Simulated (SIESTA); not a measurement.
**Short convergence ladders for Zn (P-3m1, 2 atoms in the cell)**

```
CELL_PARAMETERS angstrom
      1.33665    -2.31515     0.00000
      1.33665     2.31515     0.00000
      0.00000     0.00000     4.97475
ATOMIC_POSITIONS crystal
  Zn 0.33333 0.66667 0.26005
  Zn 0.66667 0.33333 0.75000
```

Base method: GGA PBE, numerical atomic orbitals DZP, PseudoDojo PBE standard norm-conserving potentials (rewritten from UPF to PSML) in SIESTA.

Base settings: XC.functional = GGA; XC.authors = PBE; potentials = PseudoDojo PBE standard; PAO.BasisSize = DZP; PAO.EnergyShift = 0.01 Ry; MeshCutoff = 300 Ry; kgrid.MonkhorstPack = 5 5 3; OccupationFunction = MP; OccupationMPOrder = 0; ElectronicTemperature = 0.1 eV.

**The cutoff for other potential files**

Level: DFT, GGA PBE, numerical atomic orbitals DZP, PseudoDojo PBE stringent norm-conserving potentials (rewritten from UPF to PSML).

In this ladder: pseudopotentials = PseudoDojo PBE stringent. At 300 Ry they give the same pressure and compression energy for Zn as the standard ones.

The second cell is the first with its lattice scaled by 0.98.

The k-mesh stays at the base's, so the ladder's end is converged at best in this setting alone.

Only quantities that move along the ladder and can be compared are tabulated.

| MeshCutoff | free energy less the last step's (meV/atom) | energy of the compressed cell less the first (meV/atom) | pressure (GPa) | largest difference of a force vector from the last step's (eV/Å) |
|---|---|---|---|---|
| 135 Ry (145 Ry used) | -46.64 | -133.03 | -18.98 | 0.031 |
| 165 Ry (167 Ry used) | -41.77 | -86.00 | -18.83 | 0.051 |
| 255 Ry (257 Ry used) | -7.27 | -90.78 | -19.26 | 0.015 |
| 300 Ry (326 Ry used) | -1.84 | -95.21 | -18.82 | 0.005 |
| 360 Ry (402 Ry used) | -1.55 | -90.78 | -18.79 | 0.020 |
| 450 Ry (457 Ry used) | -1.41 | -90.84 | -18.70 | 0.030 |
| 600 Ry (668 Ry used) | 0.00 | -91.00 | -18.61 | 0.000 |

Coarsest MeshCutoff that holds the pressure within 0.5 GPa of the last step, with all finer ones: 300 Ry (326 Ry used); the step before is off by 0.65 GPa.

Coarsest MeshCutoff that holds the forces within 0.01 eV/Å: not settled: the last two steps still differ by 0.030 eV/Å, over half the tolerance, so the ladder does not show it.

State of the free energy at the end of the ladder: still drifting one way, by 1.5 meV/atom over the last two steps, so the last step is no safe reference.

**The setting basis size**

Level: DFT, GGA PBE, numerical atomic orbitals TZDP, PseudoDojo PBE standard norm-conserving potentials (rewritten from UPF to PSML).

Moved along: PAO.BasisSize.

The second cell is the first with its lattice scaled by 0.98.

The mesh stays at the base's, so the ladder's end is converged at best in this setting alone.

The sets are ordered by size and need not be nested.

Only quantities that move along the ladder and can be compared are tabulated.

| basis (functions) | energy of the compressed cell less the first (meV/atom) | pressure (GPa) | largest difference of a force vector from the last step's (eV/Å) |
|---|---|---|---|
| SZ (20) | 453.44 | 73.54 | 0.665 |
| SZP (26) | -138.60 | -26.50 | 0.187 |
| DZ (32) | 45.48 | 7.35 | 0.586 |
| DZP (38) | -95.21 | -18.82 | 0.133 |
| TZP (50) | -93.44 | -18.43 | 0.180 |
| TZDP (56) | -83.33 | -15.29 | 0.000 |

Coarsest basis (functions) that holds the forces within 0.02 eV/Å: not settled: the last two steps still differ by 0.18 eV/Å, over half the tolerance, so the ladder does not show it.

Coarsest basis (functions) that holds the energy of the compressed cell less the first within 2 meV/atom: not settled: the last two steps still differ by 10 meV/atom, over half the tolerance, so the ladder does not show it.

Coarsest basis (functions) that holds the pressure within 1 GPa: not settled: the last two steps still differ by 3.1 GPa, over half the tolerance, so the ladder does not show it.

On the base run: the starting cell has typed, rounded lattice constants, without a prior relaxation at this level. Its lattice was rescaled by up to half a per cent. One atom was moved a little off its site on purpose. Values carry the incompleteness of an atom-centred basis. In the base run, with a pressure of about -19 GPa the cell is away from its equilibrium volume at this level. The pressure depends strongly on the basis, even in sign, so it is no property of real zinc at this volume. Without a gap this k-mesh is coarse (it stands for a supercell whose shortest vector is 13 Å).

Left out of this page: 1 run of the series outside the window shown, repeating another row's setting, or not comparable.
